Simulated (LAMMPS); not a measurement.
Surface tension of liquid Si over temperature.

Level of theory: classical MD, pair style meam, file AlSiMgCuFe.meam (LAMMPS).

| T (K) | surface tension | excess energy |
|---|---|---|
| 1690 | 0.42 ± 0.02 N/m | 0.64 J/m² |
| 1940 | 0.33 ± 0.01 N/m | 0.62 J/m² |
| 2280 | 0.33 ± 0.01 N/m | 0.69 J/m² |

Errors shown are sampling errors alone.
